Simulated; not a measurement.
Consider Y in the hcp (Mg type) structure (space group P6_3/mmc, No. 194; a = 3.5994 Å, c = 5.5871 Å).

The values are results of Kohn–Sham DFT with the PBEsol functional, run with PAW and 420 eV plane waves, no SOC, not measurements.

Before the change:

* **Volume per atom**: 31.34 Å³
* **c/a ratio**: 1.552

Now apply this change: full substitution Y → Mg; the structure is relaxed again.

**Question.** What does the calculation give for the volume per atom after the change?

**Answer.** The volume per atom drops by 8.81 Å³ to 22.53 Å³.

**Question.** Estimate the effect on the c/a ratio.

**Answer.** The c/a ratio goes up by 0.0864 to 1.639.

Stability against distortions was not tested. All final runs are without spin polarisation.
